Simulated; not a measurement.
**Report: wurtzite ZnS (P6_3mc), biaxial stress in the basal plane**

Cell and atoms are relaxed with PBEsol to each stress (compression positive); bands and masses by PBE with spin-orbit coupling, rigid bands (plane waves, PAW). Strains are changes of length against the unloaded cell.

ZnS has the hexagonal space group P6₃mc (No. 186), the wurtzite structure, Pearson symbol hP4. Lattice parameters: a = b = 3.7821 Å, c = 6.2078 Å, α = β = 90.00°, γ = 120.00°. Zn on 2b sees 4 S at 2.319–2.323 Å (tetrahedral). S on 2b is coordinated by 4 Zn at 2.319–2.323 Å (tetrahedral). (Neighbours: up to the widest gap in distance over summed covalent radii, below 1.35, at either atom; cation-cation and far metal-metal contacts left out.)

```
stress (GPa)  strain c (%)  strain basal x (%)  gap (eV)  mₑ* c  mₑ* basal x  mₕ* c  mₕ* basal x
------------  ------------  ------------------  --------  -----  -----------  -----  -----------
-4.00                -1.65                2.77     2.100  0.183        0.186   0.39         1.45
-3.00                -1.22                2.03     2.170  0.181        0.189   0.55         1.43
-2.00                -0.80                1.32     2.234  0.179        0.193   0.99         1.30
-1.00                -0.39                0.64     2.264  0.177        0.198   1.39         1.15
0                        0                   0     2.275  0.174         0.20   1.54         1.04
1.00                  0.39               -0.63     2.281  0.170         0.21   1.57         0.99
2.00                  0.77               -1.23     2.280  0.166         0.21   1.58         0.96
```

c is the normal of the loaded plane; basal y strains as basal x. Masses are conductivity masses at 300 K in electron masses.

Q: From the two loads next to zero, find the biaxial modulus and the ratio of out-of-plane to in-plane strain.

A: Between -1.00 and 1.00 GPa the strain along basal x changes by -1.27 % and that along c by 0.78 %. The modulus is 2.00/0.0127 = 157 GPa and the ratio of the strains 0.61 (PBEsol, atoms relaxed).

Q: Is the response still linear at the largest tension?

A: The modulus predicts 2.54 % at -4.00 GPa; the table has 2.77 %, so the crystal is softer there.

Q: How fast does the gap move on either side of zero load?

A: Under tension, (2.234 − 2.275) eV over -2.00 GPa = 20 meV/GPa, or about -3.1 eV per unit strain; under compression, (2.280 − 2.275) eV over 2.00 GPa = 2 meV/GPa, or about -0.4 eV per unit strain. The two slopes part by 18 meV/GPa; gaps are resolved to about 0.01 eV, which allows 10 meV/GPa, so they differ.

Masses are those of dilute carriers in rigid bands with one relaxation time, without polarons. Third decimals of gaps are kept for the arithmetic. Every relaxation keeps the wurtzite phase (space group P6_3mc under this load), so a transition, a distortion that breaks the symmetry or fracture can't show.

ZnS (P6_3mc) is not the form stable at room temperature and pressure; it is a metastable, high-pressure, high- or low-temperature or hypothetical form.
